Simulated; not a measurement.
Surface energy of the (21-32) surface of hcp Hf in its 1x1 cell, outermost plane spacing 0.65 Å in the ideal cut, worked from total energies, which count from the potentials' own zero.

Calculation: r2SCAN, at the PBE geometry (plane waves to 500 eV, PAW).

Slab: 22 atoms, 10.3 Å thick at the start (thin: gaps and levels are the slab's own); k 7x5x1, smearing 0.1 eV, dipole-corrected; single point; on the structure that PBE left under its start's symmetry; no spin, no spin-orbit, no U.

```json
[
 {"quantity": "slab, Hf22", "value": "-346115.0384 eV"},
 {"quantity": "bulk cell, Hf2, on the slab's in-plane mesh", "value": "-31466.1215 eV"},
 {"quantity": "area of one face", "value": "46.504 Å²"}
]
```

Q: What surface energy follows, as the mean over the slab's two faces?

A: the slab holds N = 11 bulk cells, so E(slab) − N·E(bulk) = 12.298 eV. Divided by 2A = 93.01 Å² this is 132.2 meV/Å², and with 1 eV/Å² = 16.02 J/m², γ = 2.12 J/m².
